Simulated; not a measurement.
Start of a relaxation of Zr-slab on MoSe2 (a run towards one local minimum of the spacing) (MoSe2 trigonal-prismatic (1H); facing atoms over hollows or bridges; layers strained to one cell):

```
CELL_PARAMETERS angstrom
      3.28228     0.00000     0.00000
     -1.64114     2.84254     0.00000
      0.00000     0.00000    31.92000
ATOMIC_POSITIONS crystal
  Se 0.66667 0.33333 0.28195
  Mo 0.33333 0.66667 0.33427
  Se 0.66667 0.33333 0.38659
  Zr 0.00000 0.00000 0.47744
  Zr 0.33333 0.66667 0.55764
  Zr 0.00000 0.00000 0.63784
  Zr 0.33333 0.66667 0.71805
```

Computed with PBE+D3(BJ) (plane waves to 420 eV, PAW). Scalar-relativistic, without spin–orbit coupling; the runs are not spin-polarised. Its k-point mesh 15×15×1, Fermi–Dirac width 0.05 eV. A dipole correction is on.

Held fixed: the whole cell; x and y of atoms 6, 7 are held; free forces relaxed under 0.012 eV/Å.

What does it relax into, and how much energy is released?

The energy falls by 0.413 eV, and the end has space group P3m1, which the start had and the run cannot lower; the largest move of an atom within the cell is 0.535 Å (Se3).

```
CELL_PARAMETERS angstrom
      3.28228     0.00000     0.00000
     -1.64114     2.84254     0.00000
      0.00000     0.00000    31.92000
ATOMIC_POSITIONS crystal
  Se 0.66667 0.33333 0.29388
  Mo 0.33333 0.66667 0.34570
  Se 0.66667 0.33333 0.40336
  Zr 0.00000 0.00000 0.47164
  Zr 0.33333 0.66667 0.54785
  Zr 0.00000 0.00000 0.62851
  Zr 0.33333 0.66667 0.70286
```
